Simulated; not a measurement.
## A computed series for Nb2O5: pressure series

Start from Nb2O5 (space group C2/c, No. 15).

```cif
data_Nb4O10
_chemical_formula_sum 'Nb4 O10'
_space_group_name_H-M_alt 'P 1'
_space_group_IT_number 1
_cell_length_a 6.84446
_cell_length_b 6.84446
_cell_length_c 5.55168
_cell_angle_alpha 103.398
_cell_angle_beta 103.398
_cell_angle_gamma 41.828
loop_
_space_group_symop_operation_xyz
  'x, y, z'
loop_
_atom_site_label
_atom_site_type_symbol
_atom_site_fract_x
_atom_site_fract_y
_atom_site_fract_z
_atom_site_occupancy
Nb1 Nb 0.61795 0.10078 0.24543 1
Nb2 Nb 0.38205 0.89922 0.75457 1
Nb3 Nb 0.89922 0.38205 0.25457 1
Nb4 Nb 0.10078 0.61795 0.74543 1
O1 O 0.27600 0.13526 0.12799 1
O2 O 0.72400 0.86474 0.87201 1
O3 O 0.86474 0.72400 0.37201 1
O4 O 0.13526 0.27600 0.62799 1
O5 O 0.10577 0.89423 0.75000 1
O6 O 0.89423 0.10577 0.25000 1
O7 O 0.66271 0.55871 0.97660 1
O8 O 0.33729 0.44129 0.02340 1
O9 O 0.44129 0.33729 0.52340 1
O10 O 0.55871 0.66271 0.47660 1
```

Cell and atoms are relaxed at each pressure.

Method: DFT with PBEsol, PAW potentials and a 420 eV plane-wave cutoff, without spin-orbit coupling.

```tsv
pressure (GPa)	volume per atom (Å³/atom)
-2	12.237
0	12.002
0.7	11.923
1.5	?
3	11.674
7.5	11.235
10	11.007
```

**Question.** Fit the third-order Birch–Murnaghan form P(V) = (3B₀/2)[(V₀/V)^(7/3) − (V₀/V)^(5/3)]·[1 + (3/4)(B₀′ − 4)((V₀/V)^(2/3) − 1)] (squares taken in P) to the rows shown and predict the withheld row.

**Answer.** Least squares on the printed values gives V₀ = 12.002 Å³/atom, B₀ = 106 GPa, B₀′ = 2.2; this predicts 11.835 Å³/atom, and the run gives 11.834 Å³/atom, in agreement.

Load acts through the strain it causes; cell and atoms are relaxed under it. Whether these cells are dynamically stable was not tested. Competing high-pressure phases were not computed.
